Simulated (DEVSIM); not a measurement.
Structure: CdS/CdTe n-p heterojunction, at 300 K.

| layer (left to right) | material | thickness (μm) | Nd (cm⁻³) | Na (cm⁻³) | τn (s) | τp (s) |
|---|---|---|---|---|---|---|
| 1 | CdS | 1.20 | 4.7e17 | - | 3.2e-10 | 3.2e-10 |
| 2 | CdTe | 2.80 | - | 6.7e17 | 3.2e-10 | 3.2e-10 |

Left contact: ohmic. Right contact: ohmic. Voltage is applied to the left contact. Recombination: SRH at mid-gap, radiative, Auger. Mobility is μmin + (μ − μmin)/(1 + (N/Nref)^α).

This is a model device: material constants are rounded textbook-type values typed into the input, and sizes, dopings and lifetimes were drawn at random. Values at 300 K.

```tsv
parameter	CdS	CdTe
gap (eV)	2.4	1.5
affinity (eV)	4.3	4.28
permittivity	9	10.2
Nc (cm⁻³)	2.2e18	8e17
Nv (cm⁻³)	1.8e19	1.8e19
μn (cm²/Vs)	300	1000
μp (cm²/Vs)	25	80
μn,min	30	100
μp,min	3	10
Nref,n	1e17	1e17
Nref,p	1e17	1e17
αn	0.6	0.6
αp	0.6	0.6
B (cm³/s)	1e-10	1e-10
Cn (cm⁶/s)	1e-30	1e-30
Cp (cm⁶/s)	1e-30	1e-30
```

Model (solved in DEVSIM): 1D drift-diffusion, Boltzmann statistics, complete ionisation; no tunnelling, impact ionisation, image-force lowering or self-heating. Band offsets follow the typed affinities; no thermionic-emission limit at abrupt steps, no polarisation charge.

Base results: dark forward voltage at 100 A/cm² (V) 1.287; dark forward voltage at 1 A/cm² (V) 1.155.

**Question.** What follows from this one change: minority lifetime in layer 2 3.2e-10 → 3.2e-11 s?

**Answer.** dark forward voltage at 100 A/cm² 1.287 → 1.256 V; dark forward voltage at 1 A/cm² 1.155 → 1.116 V.

**Question.** What follows from this one change: thickness of layer 2 2.8 → 4.8 μm?

**Answer.** dark forward voltage at 100 A/cm² 1.287 → 1.294 V; dark forward voltage at 1 A/cm² little changed (1.155 V).

**Question.** What follows from this one change: thickness of layer 1 1.2 → 6 μm?

**Answer.** dark forward voltage at 100 A/cm² 1.287 → 1.293 V; dark forward voltage at 1 A/cm² little changed (1.155 V).
